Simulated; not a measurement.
## BaS under a change: biaxial strain +2.08 %, plane normal [111], relaxed out of plane

Start from BaS in the rock salt structure (space group Fm-3m, No. 225; a = 6.4288 Å). Axes: x, y, z lie along the cube axes.

It is then changed as follows: biaxial strain +2.08 %, plane normal [111], relaxed out of plane (Cartesian); in-plane vectors clamped, the third vector and the atoms free.

Calculations: PBE (PAW, no spin-orbit coupling). k-mesh 9×9×9 (Γ-centred); smearing 0.05 eV (Fermi–Dirac).

```csv
quantity,base,changed,shift
volume per atom,33.21 Å³,33.96 Å³,+0.75 Å³
space group,Fm-3m (No. 225),R-3m (No. 166),–
shortest interatomic distance,321.4 pm,324.0 pm,+2.52 pm
energy relative to the base (free energy F),0 meV/atom,+6.1 meV/atom,+6.1 meV/atom
"pressure (mean of the normal stresses, compression positive)",-0.01 GPa,-0.93 GPa,-0.92 GPa
band gap,2.23 eV,2.20 eV,-0.037 eV
gap character,–,"indirect, Γ → F",–
smallest direct gap,2.35 eV,2.35 eV,0.00 eV
electron mass,"1.3 mₑ along k, 0.34 mₑ across (at X)","1.3 mₑ along k, 0.35 mₑ across (at X)",–
hole mass,–,"0.39 mₑ out of plane, 0.85 mₑ in plane (at Γ)",–
"valence-band top at Γ (three highest levels, from the VBM)","0.00, 0.00, 0.00 eV","0.00, -0.09, -0.09 eV",–
out-of-plane strain,–,-1.86 %,–
ratio −ε⊥/ε∥,–,0.90,–
```

Cost of the whole job for the changed cell (relaxation, final SCF and bands): around 24 core-seconds (rough).

Effective masses come from finite differences of ±0.01 Å⁻¹. Along k means along the line from Γ to the band edge. Stability against distortions was not tested. Labels are those of the standard path for the cell's own space group.
